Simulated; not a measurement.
# BaZrO3/PbZrO3 cubic perovskite (001) superlattice Ba5Pb3Zr8O24 on BaZrO3, with like interfaces (PbZrO3 held in this type, which need not be the stable form; untilted and non-polar, as the cell's symmetry holds it, where a distortion can lie lower)

A (001) superlattice of 4 unit cells of BaZrO3 and 4 of PbZrO3 (both in the cubic perovskite type), in-plane lattice that of BaZrO3; the first cation plane of PbZrO3 is replaced by that of BaZrO3, so both interfaces are alike; the cell holds Ba5O24Zr8Pb3 (PbZrO3 held in this type, which need not be the stable form; untilted and non-polar, as the cell's symmetry holds it, where a distortion can lie lower). Offsets are the edge of PbZrO3 less that of BaZrO3.

Levels used, each named beside its values: PBE (plane waves to 420 eV, PAW); HSE06 (plane waves to 420 eV, PAW). Geometries and values that name no level are of the first. No spin–orbit coupling; with elements this heavy it can move edges by tenths of an eV. Its k-point mesh 6×6×1, Fermi–Dirac width 0.01 eV. HSE06 ran on meshes of its own (4×4×1, 5×5×5); its edges and gaps are taken over the mesh and over extra points off it, mostly where PBE has its edges.

- period: 33.62 Å
- in-plane lattice vector: 4.227 Å
- strain of bulk PbZrO3 held on this lattice, in plane and along the normal: +0.98 %, then -0.57 %
- PBE gap of the superlattice over the mesh and listed points off it: 2.59 eV
- HSE06 gap of the superlattice over the mesh and listed points off it: 3.81 eV
- valence offset, PbZrO3 less BaZrO3 (PBE): -0.05 eV
- valence offset, PbZrO3 less BaZrO3 (HSE06 edges on the PBE line-up): +0.09 eV

```xyz
40
Lattice="4.2272 0.0000 0.0000 0.0000 4.2272 0.0000 0.0000 0.0000 33.6205" Properties=species:S:1:pos:R:3 pbc="T T T"
Ba     0.0000     0.0000     0.0136
O      2.1136     2.1136     0.0150
Zr     2.1136     2.1136     2.1274
O      2.1136     0.0000     2.1272
O      0.0000     2.1136     2.1272
Ba     0.0000     0.0000     4.2417
O      2.1136     2.1136     4.2415
Zr     2.1136     2.1136     6.3550
O      2.1136     0.0000     6.3550
O      0.0000     2.1136     6.3550
Ba     0.0000     0.0000     8.4686
O      2.1136     2.1136     8.4686
Zr     2.1136     2.1136    10.5823
O      2.1136     0.0000    10.5823
O      0.0000     2.1136    10.5823
Ba     0.0000     0.0000    12.6956
O      2.1136     2.1136    12.6957
Zr     2.1136     2.1136    14.8098
O      2.1136     0.0000    14.8100
O      0.0000     2.1136    14.8100
Ba     0.0000     0.0000    16.9237
O      2.1136     2.1136    16.9222
Zr     2.1136     2.1136    19.0405
O      2.1136     0.0000    19.0271
O      0.0000     2.1136    19.0271
Pb     0.0000     0.0000    21.1160
O      2.1136     2.1136    21.1155
Zr     2.1136     2.1136    23.1986
O      2.1136     0.0000    23.1984
O      0.0000     2.1136    23.1984
Pb     0.0000     0.0000    25.2789
O      2.1136     2.1136    25.2789
Zr     2.1136     2.1136    27.3591
O      2.1136     0.0000    27.3593
O      0.0000     2.1136    27.3593
Pb     0.0000     0.0000    29.4417
O      2.1136     2.1136    29.4423
Zr     2.1136     2.1136    31.5172
O      2.1136     0.0000    31.5307
O      0.0000     2.1136    31.5307
```
